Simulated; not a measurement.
## Effect of biaxial strain +2.27 %, plane normal [110], relaxed out of plane on BAs

Base system: BAs in the zinc blende structure (space group F-43m, No. 216; a = 4.783 Å). Axes: x, y, z lie along the cube axes.

One thing is altered: tensile biaxial strain of 2.27 % in the plane normal to [110], as in epitaxy on a mismatched substrate; the out-of-plane cell vector and the atoms relax.

Computed with DFT with r2SCAN, PAW potentials and a 500 eV plane-wave cutoff, no SOC, earlier PAW set. Settings: 12×12×12 k-points, 0.05 eV Fermi–Dirac smearing.

```tsv
quantity	base	changed	shift
volume per atom	13.67 Å³	14.23 Å³	+0.56 Å³
shortest interatomic distance	2.071 Å	2.085 Å	+0.014 Å
energy relative to the base (free energy F)	0 meV/atom	+15 meV/atom	+15 meV/atom
pressure (mean of the normal stresses, compression positive)	0.0 kbar	-51.2 kbar	-51.13 kbar
band gap	1.38 eV	1.22 eV	-0.16 eV
gap character	–	indirect, Γ → Γ–T (76 % along)	–
smallest direct gap	3.44 eV	3.00 eV	-0.44 eV
electron mass (principal values)	0.21, 0.21, 1.1 mₑ (off the special points)	0.21, 0.21, 1.1 mₑ (off the special points)	–
hole mass (principal values)	–	0.11, 0.24, 1.7 mₑ (at Γ)	–
valence-band top at Γ (three highest levels, from the VBM)	0.00, 0.00, 0.00 eV	0.00, -0.18, -0.24 eV	–
out-of-plane strain	–	-0.50 %	–
ratio −ε⊥/ε∥	–	0.22	–
mean in-plane stress (compression positive)	–	-7.7 GPa	–
```

A biaxial case was relaxed in a doubled cell and then solved in the primitive one. Masses are band curvatures over ±0.01 Å⁻¹ around the edge. No phonon test of stability was made. Labels are those of the standard path for the cell's own space group.
